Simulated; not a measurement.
## Li on the 1x1 (100) surface of rock-salt MgO (cut with top plane Mg + O), one in a 1x1 cell, started at the site 'bridge Mg-O (span 2.1 Å)'

Host crystal: rock-salt MgO, with a band gap (PBE, scalar-relativistic without spin-orbit coupling).

The numbers are results of PBE (plane waves to 420 eV, PAW), not measurements.

Slab: 9 atoms, 6.4 Å thick at the start under the adsorbate (thin: gaps and levels are the slab's own); k 6x6x1, smearing 0.01 eV, dipole-corrected; 4 atoms held, the rest relaxed; start symmetry kept, larger cells not searched; spin-polarised, ending with about 0.3 μB a cell (a fractional moment, so the covered slab is a metal; the k-mesh is too coarse for its partly filled bands, which leaves a false gap and makes the moment and the highest filled level rough); orders that need a larger cell were not tried, no spin-orbit, no U, no dispersion correction. At the end it is bonded to 4 Mg + O. In PBE it is, or lies within 0.03 eV of, the lowest of the starts that converged.

```
Quantity                                                                                                                                         Result
--------------------------------------------------------------------------------------  ---------------------------------------------------------------
adsorption energy against an atom of bcc Li                                                                                                     0.18 eV
level spacing on the k-mesh (an artefact, not a band gap)                                                                                       0.34 eV
highest filled level below the top vacuum level                                                                                                 3.87 eV
change of the step from the bottom to the top vacuum level, against the clean slab                                                              1.93 eV
energy released by relaxation                                                                                                                   0.42 eV
height of the binding atom over the mean of the host atoms within 0.3 Å of the top one                                                          2.062 Å
magnetic moment of the cell                                                                                                                     0.28 μB
nearest host atoms of the binding atom                                                                          O at 2.05 Å, Mg at 2.97 Å, Mg at 4.19 Å
largest move of a host atom                                                                                                                      0.02 Å
note                                                                                    in the relaxation the adsorbate left its starting site by 1.1 Å
cost                                                                                                                      around 5 core-minutes (rough)
```

A negative adsorption energy means that the adsorbate is more stable on the surface than in its reference.
